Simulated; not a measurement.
Enthalpy of formation of SiGe (model structure, started from the NiAs type, P6₃/mmc, No. 194, 4 atoms in the cell) at several levels of theory

No measured value is used here.

```csv
level (code),value (eV/atom)
PBE,0.396
PBEsol,0.317
PBE-D3(BJ),0.333
```

Each level is taken at its own relaxed cell. The program's density-functional and Hartree–Fock values are scalar-relativistic unless marked +SOC, with PAW data made under PBE.

A model structure was made by putting elements into a prototype or built by hand; it is no filed structure, need not be a known phase, and can be a saddle point held by its symmetry.

The program is an electronic-structure code.
